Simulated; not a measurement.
Step 5 of the relaxation of Li interstitial in alpha quartz, charge +1: positions (Å) and forces (eV/Å). Computed with PBE, PAW (plane waves to 420 eV). Γ-point k-points, no spin polarisation. The relaxation began from host sites, with small random moves. Other starts of this defect can end lower.

```
244
Lattice="15.0634 0.0000 0.0000 -7.5317 13.0453 0.0000 0.0000 0.0000 16.5285" Properties=species:S:1:pos:R:3:forces:R:3 pbc="T T T"
Si    -1.2231     2.0419     1.8225   -0.0942    0.0005    0.0487
Si     2.3901    -0.0312     3.7006   -0.0627   -0.0200    0.1246
Si     1.2640     2.1280    -0.0299   -0.2313    0.1580   -0.0590
O     -1.0007     3.2487     2.8934    0.0246   -0.0174   -0.0567
O      0.1909     1.6794     1.0893    0.1317    0.0017   -0.0781
O      1.4483     1.1120     4.3675    0.0301   -0.0397   -0.0592
O      0.8948     3.6671     4.7304   -0.0312    0.0509   -0.0857
O      3.3610     0.6507     2.5719    0.0418    0.0906   -0.0759
O      2.6902     2.4867     0.7355   -0.0182   -0.0008   -0.0180
Si    -1.2059     2.0895     7.3337   -0.0156    0.0067    0.0106
Si     2.3886    -0.0137     9.1867   -0.0200   -0.0193   -0.0487
Si     1.3257     2.2877     5.4878   -0.0121   -0.0056    0.1143
O     -1.0685     3.2453     8.4701    0.0131    0.0157    0.0069
O      0.2243     1.8529     6.5971    0.0424   -0.0086   -0.0353
O      1.4422     1.0974     9.9032    0.0071    0.0170    0.0397
O      0.8366     3.6512    10.3071    0.0451   -0.0298    0.0378
O      3.3183     0.6880     8.0476    0.0056    0.0063    0.0080
O      2.7563     2.5513     6.2091   -0.0239    0.0039   -0.0361
Si    -1.1842     2.0892    12.8806   -0.0466    0.0102   -0.0598
Si     2.4256    -0.0551    14.6485   -0.0544   -0.0796   -0.0294
Si     1.3196     2.2728    11.0209   -0.0935    0.0121   -0.0820
O     -1.0039     3.2130    14.0546   -0.0030    0.0959    0.0219
O      0.2430     1.8180    12.1559    0.0259   -0.0161    0.0071
O      1.4263     1.0436    15.3331    0.0095    0.0071    0.0551
O      0.8801     3.6061    15.8860    0.1991    0.1095    0.2232
O      3.3641     0.6799    13.5506    0.0221    0.0362    0.0068
O      2.7570     2.5476    11.7304    0.0599   -0.0054    0.0926
Si    -3.7275     6.4196     1.8412   -0.0745    0.0005    0.1236
Si    -0.0702     4.3555     3.6204   -0.0898    0.0524    0.2588
Si    -1.2188     6.6515     0.0207   -0.1366   -0.0218   -0.0753
O     -3.5993     7.5848     2.9711   -0.0076   -0.0364   -0.0655
O     -2.2847     6.1518     1.1382    0.0812    0.0088   -0.0396
O     -1.0040     5.4855     4.3117    0.0293   -0.0999   -0.0811
O     -1.6855     7.9916     4.7950   -0.0186    0.0499   -0.0499
O      0.8840     5.0738     2.4715    0.2231    0.0248   -0.2788
O      0.1907     7.0201     0.7603    0.0525    0.0029   -0.0154
Si    -3.6880     6.3905     7.3238    0.0238   -0.0250    0.0346
Si    -0.1101     4.3487     9.1821   -0.0628   -0.0079   -0.0394
Si    -1.1849     6.6100     5.4850   -0.0374    0.0058    0.1019
O     -3.5200     7.5539     8.4488    0.0034    0.0091    0.0088
O     -2.2673     6.0865     6.5830    0.0264    0.0102   -0.0296
O     -1.0682     5.4508     9.8945    0.0054    0.0176    0.0380
O     -1.6608     7.9957    10.3232    0.0181   -0.0131    0.0309
O      0.8333     5.0472     8.0537    0.0264    0.0145   -0.0029
O      0.2429     6.8846     6.2081    0.0164    0.0121   -0.0061
Si    -3.7346     6.4221    12.8443    0.0028   -0.0028   -0.0732
Si    -0.0661     4.3414    14.7429   -0.0994   -0.1931   -0.1648
Si    -1.2017     6.6069    11.0326   -0.0499   -0.0059   -0.0952
O     -3.6134     7.5974    13.9649    0.0252    0.0401    0.0441
O     -2.2908     6.1444    12.1498   -0.0163   -0.0025    0.0330
O     -0.9912     5.4450    15.4798    0.0172    0.0657    0.0717
O     -1.7177     7.9899    15.7940    0.0700   -0.0337    0.0712
O      0.8956     5.0305    13.6332    0.0207    0.0177    0.0421
O      0.2296     6.8444    11.7649    0.0675    0.0093    0.0736
Si    -6.2265    10.7597     1.8398    0.0042   -0.0232    0.0414
Si    -2.6376     8.6909     3.6724    0.0072   -0.0090    0.1293
Si    -3.7094    10.9648     0.0056   -0.0086   -0.0613   -0.0053
O     -6.0956    11.9207     2.9777    0.0113   -0.0001   -0.0370
O     -4.7863    10.4963     1.1328    0.0074    0.0031   -0.0139
O     -3.5839     9.8021     4.3863    0.0152   -0.0199   -0.0565
O     -4.2037    12.3390     4.8391   -0.0124    0.0254   -0.0602
O     -1.6892     9.3773     2.5401    0.0320    0.0130   -0.0499
O     -2.2741    11.2389     0.7143    0.0164    0.0074    0.0058
Si    -6.2199    10.7567     7.3528   -0.0076   -0.0106    0.0288
Si    -2.5904     8.6748     9.1704   -0.0136   -0.0263   -0.0390
Si    -3.7054    10.9519     5.5310   -0.0061   -0.0091    0.1073
O     -6.1009    11.9229     8.4824    0.0093    0.0083    0.0074
O     -4.7755    10.4761     6.6608    0.0302    0.0069   -0.0385
O     -3.5566     9.7887     9.8540   -0.0107    0.0372    0.0295
O     -4.1913    12.3307    10.3049    0.0137   -0.0058    0.0326
O     -1.6341     9.3674     8.0500    0.0077    0.0156   -0.0033
O     -2.2632    11.2232     6.2263   -0.0168    0.0008   -0.0368
Si    -6.1951    10.7150    12.8194    0.0085   -0.0219   -0.0880
Si    -2.6523     8.7012    14.6683   -0.0691    0.0093   -0.1029
Si    -3.6915    10.9448    10.9926   -0.0126   -0.0276   -0.0821
O     -6.0483    11.8777    13.9502    0.0386    0.0533    0.0501
O     -4.7577    10.4390    12.1163   -0.0200    0.0072    0.0289
O     -3.5920     9.8148    15.3892    0.0109   -0.0002    0.0228
O     -4.1901    12.3537    15.8305    0.0087    0.0340   -0.0088
O     -1.6897     9.3866    13.5508    0.0018   -0.0060    0.0332
O     -2.2588    11.2313    11.7045    0.0428    0.0026    0.0530
Si     3.8308     2.0059     1.8405    0.1671   -0.1743    0.1879
Si     7.4095    -0.0021     3.6761    0.0005    0.0386    0.1123
Si     6.3329     2.2638    -0.0171    0.0894   -0.0191   -0.0052
O      3.8979     3.2809     2.8659   -0.0645    0.0354   -0.1391
O      5.2415     1.7680     1.0967   -0.0496    0.0002    0.0074
O      6.4381     1.1076     4.3663    0.0152   -0.0453   -0.0606
O      5.7893     3.6262     4.7728   -0.0902    0.0633   -0.1264
O      8.3468     0.6874     2.5390    0.0079    0.0155   -0.0461
O      7.7551     2.5403     0.7089   -0.0788    0.0043   -0.0486
Si     3.8153     2.0688     7.3519    0.0181   -0.0235    0.0178
Si     7.3871     0.0060     9.1916    0.0209    0.0175   -0.0409
Si     6.3123     2.2656     5.5025    0.0480   -0.0192    0.1302
O      3.9435     3.2317     8.4828    0.0058    0.0116    0.0168
O      5.2523     1.7928     6.6423    0.0016    0.0094   -0.0264
O      6.4345     1.1158     9.9019   -0.0188    0.0203    0.0430
O      5.8437     3.6681    10.3206   -0.0019   -0.0077    0.0290
O      8.3179     0.7009     8.0486   -0.0231   -0.0115    0.0110
O      7.7487     2.5594     6.2061   -0.0410    0.0106   -0.0335
Si     3.8268     2.0811    12.8639    0.0213   -0.0356   -0.1458
Si     7.4120    -0.0017    14.6745    0.0474   -0.0172   -0.0978
Si     6.3358     2.2893    11.0267    0.0563   -0.0012   -0.1120
O      3.9189     3.2386    14.0165   -0.0114    0.0403    0.0693
O      5.2784     1.8402    12.1805   -0.0645    0.0038    0.0799
O      6.4566     1.1186    15.3689   -0.0311    0.0381    0.0320
O      5.8265     3.6562    15.8403   -0.0318    0.0177    0.0025
O      8.3629     0.6846    13.5452   -0.0466   -0.0494    0.0693
O      7.7853     2.5507    11.7135   -0.0028   -0.0060    0.0329
Si     1.2666     6.5595     1.8672   -0.1702   -0.0839    0.1895
Si     4.8733     4.3519     3.6468    0.1389   -0.0291    0.2505
Si     3.8364     6.6966    -0.0067    0.2248    0.1430   -0.1381
O      1.4314     7.6383     3.0394   -0.0229   -0.0510   -0.0932
O      2.6944     6.2143     1.0979   -0.0527   -0.0169    0.0089
O      3.9122     5.4623     4.3425   -0.0099   -0.0222   -0.0500
O      3.3684     8.0183     4.8156   -0.0081    0.0113   -0.0411
O      5.8184     5.0420     2.5186   -0.0031    0.0136   -0.0447
O      5.2426     6.9416     0.7450   -0.1237    0.0068   -0.0821
Si     1.3179     6.4267     7.3442   -0.0623   -0.0322    0.0128
Si     4.8974     4.3479     9.1841    0.0122   -0.0141   -0.0506
Si     3.8262     6.6156     5.5007    0.0248    0.0197    0.1300
O      1.4438     7.6002     8.4620    0.0139    0.0096    0.0015
O      2.7543     6.1490     6.6313    0.0341    0.0104   -0.0574
O      3.9437     5.4657     9.8809   -0.0083    0.0190    0.0305
O      3.3219     8.0101    10.3157    0.0174   -0.0318    0.0368
O      5.8456     5.0254     8.0463   -0.0133   -0.0045    0.0105
O      5.2787     6.8494     6.1840   -0.0418   -0.0098   -0.0533
Si     1.3296     6.4118    12.8782   -0.0506   -0.0419   -0.1527
Si     4.8835     4.3484    14.7100    0.0958   -0.0131   -0.1419
Si     3.8182     6.6291    11.0130   -0.0012    0.0254   -0.0892
O      1.4496     7.5877    13.9972    0.0364    0.0433    0.0896
O      2.7598     6.1484    12.1565   -0.0206   -0.0057    0.0572
O      3.9186     5.4273    15.4929   -0.0953   -0.0388    0.1114
O      3.3648     8.0526    15.7948    0.0173   -0.0928    0.0732
O      5.8004     5.0677    13.5836   -0.0840   -0.0570    0.1012
O      5.2569     6.9046    11.7177    0.0207   -0.0124    0.0536
Si    -1.1984    10.7608     1.8408   -0.0380    0.0284    0.0629
Si     2.4251     8.7464     3.7147    0.0190    0.0936    0.1234
Si     1.3046    10.9840    -0.0030    0.0137    0.0329    0.0263
O     -1.0648    11.9172     2.9804   -0.0154   -0.0408   -0.0479
O      0.2375    10.4957     1.1266    0.0291   -0.0179   -0.0243
O      1.4856     9.8608     4.4145    0.0257   -0.0444   -0.0627
O      0.8303    12.3899     4.8223   -0.0119    0.0112   -0.0387
O      3.3397     9.3826     2.5313    0.0010   -0.0126   -0.0252
O      2.7456    11.2461     0.7042   -0.0368   -0.0039   -0.0323
Si    -1.1862    10.7686     7.3598   -0.0011   -0.0068    0.0477
Si     2.3886     8.7121     9.1811   -0.0216    0.0101   -0.0405
Si     1.3350    11.0253     5.5439    0.0068    0.0214    0.0832
O     -1.0966    11.9323     8.4955   -0.0031   -0.0088   -0.0099
O      0.2633    10.5349     6.6629    0.0181    0.0033   -0.0236
O      1.4294     9.8186     9.8849    0.0005    0.0098    0.0290
O      0.8129    12.3663    10.3161    0.0121   -0.0209    0.0260
O      3.3379     9.4144     8.0610    0.0005   -0.0099   -0.0079
O      2.7707    11.3049     6.2496   -0.0189   -0.0060   -0.0316
Si    -1.1939    10.7657    12.8451   -0.0109   -0.0219   -0.1044
Si     2.3903     8.7296    14.6686   -0.0410    0.0657   -0.1875
Si     1.3113    10.9857    11.0149   -0.0213    0.0029   -0.0798
O     -1.0768    11.9321    13.9756    0.0080    0.0356    0.0553
O      0.2539    10.4986    12.1551   -0.0240    0.0047    0.0461
O      1.4344     9.8223    15.3895    0.0030   -0.0166    0.0201
O      0.8159    12.3645    15.8225   -0.0041   -0.0156    0.0146
O      3.3300     9.4063    13.5312   -0.0439   -0.0649    0.0709
O      2.7561    11.2662    11.7050    0.0421   -0.0105    0.0522
Si     8.8315     2.0697     1.8368    0.0583    0.0012    0.0961
Si    12.4093    -0.0106     3.6984   -0.0132    0.0447    0.0864
Si    11.3347     2.2755    -0.0054   -0.0075   -0.0120   -0.0413
O      8.9492     3.2391     2.9630   -0.0261   -0.0259   -0.0493
O     10.2698     1.8024     1.1300   -0.0088    0.0025   -0.0135
O     11.4505     1.0974     4.3983    0.0173   -0.0490   -0.0440
O     10.8474     3.6499     4.8015   -0.0299    0.0435   -0.0703
O     13.3467     0.6989     2.5723    0.0397    0.0379   -0.0510
O     12.7782     2.5390     0.7010    0.0310    0.0067    0.0112
Si     8.8139     2.0807     7.3477    0.0320   -0.0050    0.0124
Si    12.4740     0.0218     9.1969   -0.0141    0.0351   -0.0486
Si    11.3261     2.2727     5.5186    0.0171   -0.0039    0.0875
O      8.9578     3.2376     8.4825   -0.0153    0.0048    0.0037
O     10.2547     1.8038     6.6482    0.0048    0.0027   -0.0254
O     11.5485     1.1462     9.9162   -0.0097   -0.0001    0.0188
O     10.8683     3.6727    10.3206   -0.0015   -0.0172    0.0220
O     13.4016     0.6991     8.0398   -0.0003   -0.0090    0.0129
O     12.7688     2.5524     6.2155   -0.0217   -0.0027   -0.0146
Si     8.8485     2.0718    12.8509    0.0553    0.0410   -0.0970
Si    12.4293     0.0064    14.6914    0.0168    0.0383   -0.0723
Si    11.3750     2.3073    11.0432    0.0221    0.0143   -0.0755
O      8.9564     3.2313    13.9914    0.0021    0.0159    0.0339
O     10.2952     1.8129    12.1560   -0.0585   -0.0117    0.0578
O     11.4663     1.1128    15.3926   -0.0056    0.0045    0.0228
O     10.8588     3.6618    15.8225    0.0041   -0.0040    0.0199
O     13.3831     0.7055    13.5705   -0.0151   -0.0405    0.0369
O     12.7932     2.6135    11.7869    0.0265   -0.0119    0.0221
Si     6.3324     6.4354     1.8518    0.1043    0.0107    0.1034
Si     9.9045     4.3474     3.6712    0.0119   -0.0218    0.1429
Si     8.8323     6.6255    -0.0027    0.0198   -0.0006   -0.0456
O      6.4601     7.5769     2.9985   -0.0333   -0.0660   -0.0525
O      7.7521     6.1558     1.1241   -0.0294   -0.0055    0.0100
O      8.9526     5.4629     4.3736    0.0078   -0.0184   -0.0424
O      8.3638     8.0102     4.8218   -0.0279    0.0356   -0.0536
O     10.8589     5.0349     2.5458    0.0361    0.0442   -0.0708
O     10.2688     6.8907     0.7076    0.0050    0.0013   -0.0061
Si     6.3367     6.4038     7.3403    0.0408    0.0002    0.0420
Si     9.9188     4.3481     9.1818    0.0083   -0.0114   -0.0309
Si     8.8486     6.6217     5.5151    0.0468   -0.0218    0.0709
O      6.4347     7.5799     8.4612   -0.0107    0.0021   -0.0097
O      7.7864     6.1433     6.6530   -0.0089    0.0053   -0.0173
O      8.9567     5.4587     9.8777   -0.0198    0.0228    0.0289
O      8.3199     7.9952    10.3138   -0.0039   -0.0107    0.0266
O     10.8699     5.0239     8.0441   -0.0061    0.0075    0.0042
O     10.2974     6.8789     6.2060   -0.0500    0.0164   -0.0409
Si     6.3172     6.4306    12.8567    0.0751    0.0588   -0.1273
Si     9.9067     4.3488    14.6925    0.0264   -0.0113   -0.0818
Si     8.8174     6.6153    11.0145    0.0323    0.0080   -0.0875
O      6.4431     7.5891    13.9936   -0.0197    0.0007    0.0364
O      7.7535     6.1353    12.1541   -0.0650   -0.0080    0.0661
O      8.9501     5.4566    15.3998   -0.0221    0.0187    0.0309
O      8.3496     8.0090    15.8246   -0.0051   -0.0167    0.0281
O     10.8512     5.0449    13.5637   -0.0206   -0.0227    0.0421
O     10.2588     6.8900    11.7125    0.0249   -0.0069    0.0412
Si     3.8216    10.7726     1.8281    0.0430    0.0682    0.0899
Si     7.4143     8.6978     3.6928    0.0431    0.0332    0.0990
Si     6.3338    10.9805    -0.0055    0.0119    0.0023   -0.0002
O      3.9401    11.9219     2.9759   -0.0191   -0.0586   -0.0530
O      5.2582    10.4994     1.1203   -0.0074   -0.0077   -0.0140
O      6.4563     9.8078     4.3931    0.0032   -0.0281   -0.0437
O      5.8428    12.3532     4.8156   -0.0148    0.0004   -0.0265
O      8.3486     9.3798     2.5457   -0.0029    0.0134   -0.0281
O      7.7690    11.2494     0.7126   -0.0196   -0.0009   -0.0145
Si     3.8376    10.8000     7.3735   -0.0016    0.0143    0.0541
Si     7.3880     8.6892     9.1726    0.0185   -0.0061   -0.0188
Si     6.3376    10.9748     5.5235   -0.0003    0.0209    0.0658
O      3.9739    11.9552     8.5122   -0.0106   -0.0227   -0.0082
O      5.2704    10.5113     6.6616    0.0233   -0.0051   -0.0299
O      6.4358     9.8088     9.8669   -0.0111    0.0103    0.0291
O      5.8995    12.3729    10.3137    0.0242   -0.0366    0.0425
O      8.3461     9.3744     8.0480   -0.0049    0.0060    0.0013
O      7.7850    11.2437     6.2131   -0.0189   -0.0060   -0.0305
Si     3.8271    10.7894    12.8340    0.0209    0.0645   -0.1078
Si     7.4121     8.6974    14.6861    0.0381    0.0137   -0.0649
Si     6.3462    10.9708    11.0044    0.0103    0.0223   -0.0850
O      3.9525    11.9419    13.9764   -0.0067   -0.0137    0.0322
O      5.2685    10.5166    12.1364   -0.0341   -0.0075    0.0532
O      6.4717     9.8256    15.3833   -0.0093    0.0067    0.0124
O      5.8436    12.3661    15.8276    0.0113   -0.0179    0.0152
O      8.3670     9.3503    13.5414   -0.0302   -0.0367    0.0412
O      7.7969    11.2034    11.6994    0.0103   -0.0028    0.0281
Li     2.4161     4.3553     0.9399   -0.1384   -0.0983    0.0118
```

The cell's energy here lies 0.18 eV above the relaxed end, reached after 15 steps.
